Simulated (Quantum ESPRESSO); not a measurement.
Band structure of the (001) slab of AgI (cut from a parent of space group no. 186; 4 atoms in the cell).

```yaml
crystal:
  lattice:
    - [4.65856, 0.00000, 0.00000]
    - [-2.32928, 4.03443, 0.00000]
    - [0.00000, 0.00000, 20.69820]
  atoms:
    - { symbol: Ag, position: [0.31910, 0.67107, 0.61471] }
    - { symbol: Ag, position: [0.67788, 0.33177, 0.42764] }
    - { symbol: I, position: [0.35922, 0.68761, 0.38669] }
    - { symbol: I, position: [0.64380, 0.30955, 0.57096] }
```

Computed with PBE, PSlibrary ultrasoft (PBE) pseudopotentials (plane waves; Quantum ESPRESSO).

Settings: ecutwfc = 50 Ry; ecutrho = 300 Ry; occupations = smearing; smearing = marzari-vanderbilt; degauss = 0.0036749 Ry; mixing_mode = local-TF; potentials = {Ag: Ag.pbe-n-rrkjus_psl.1.0.0.UPF, I: I.pbe-n-rrkjus_psl.1.0.0.UPF}; K_POINTS = automatic 4 4 1 0 0 0; tefield = true; dipfield = true; nbnd = 24; edir = 3; emaxpos = 0.971; eopreg = 0.05.

The starting cell comes from a database of computed structures (which also holds hypothetical and non-ambient phases and stackings), without a prior relaxation at this level. The slab is cut from that crystal, and its faces are unrelaxed. Its atoms were displaced at random. Spin-orbit coupling is off. Spin polarisation is off, though cut faces can carry moments; a gap of a slab can lie between surface states.

Predict the gap along the standard path and the places of the band edges.

The gap along the path is 0.60 eV, direct at Γ to within 0.01 eV.

Levels in eV from the top of the valence band on the SCF mesh, bands 15 to 22:
| point | 15 | 16 | 17 | 18 | 19 | 20 | 21 | 22 |
|---|---|---|---|---|---|---|---|---|
| Γ | -1.46 | -1.22 | -0.04 | 0.00 | 0.60 | 2.35 | 2.72 | 4.02 |
| M | -2.31 | -2.09 | -1.02 | -0.91 | 1.51 | 3.06 | 3.56 | 4.67 |
| K | -2.70 | -1.82 | -1.70 | -1.06 | 1.88 | 3.86 | 4.19 | 4.96 |
